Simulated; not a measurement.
**Effective masses and thermopower of GeSe under load (space group Pnma)**

Consider the following.

```
CELL_PARAMETERS angstrom
     10.90821     0.00000     0.00000
      0.00000     3.86033     0.00000
      0.00000     0.00000     4.41875
ATOMIC_POSITIONS crystal
  Ge 0.12330 0.25000 0.11488
  Ge 0.87670 0.75000 0.88512
  Ge 0.37670 0.75000 0.61488
  Ge 0.62330 0.25000 0.38512
  Se 0.85466 0.25000 0.49840
  Se 0.14534 0.75000 0.50160
  Se 0.64534 0.75000 0.99840
  Se 0.35466 0.25000 0.00160
```

Level of theory: PBEsol+D3BJ, rigid bands (plane waves, PAW, scalar-relativistic). Condition of this run: hydrostatic pressure -2 GPa (the target of the relaxation). Geometry: cell and atoms relaxed with PBEsol+d3bj, then loaded as said.

```
Property                                                                                                                                                            Value
---------------------------------------------------------------------------------------------------------------------------------------  --------------------------------
band gap                                                                                                                                                          0.67 eV
electron conductivity mass (300 K, dilute)                                                                                               0.086 (x), 1.09 (y), 1.28 (z) mₑ
effective density of states N_c (300 K)                                                                                                                       2.1e19 cm⁻³
density-of-states mass, electrons                                                                                                                                 0.89 mₑ
Seebeck coefficient, n-type 1e19 cm⁻³, 300 K                                                                                                                    -338 μV/K
best n-type power factor at 300 K for τ = 10 fs (best axis; densities from 1e16 to 1e21 cm⁻³ tried, whether or not they can be reached)        46 μW/(cm·K²) at 3e20 cm⁻³
```

Rigid bands; masses and Seebeck coefficients take one relaxation time τ for all states and one kind of carrier; polarons and phonon drag are left out. Spin-orbit coupling is left out. Geometry: cell and atoms relaxed with PBEsol+D3(BJ).

The negative pressure means tension: the cell is stretched beyond its size at zero pressure, and the values belong to this stretched crystal.
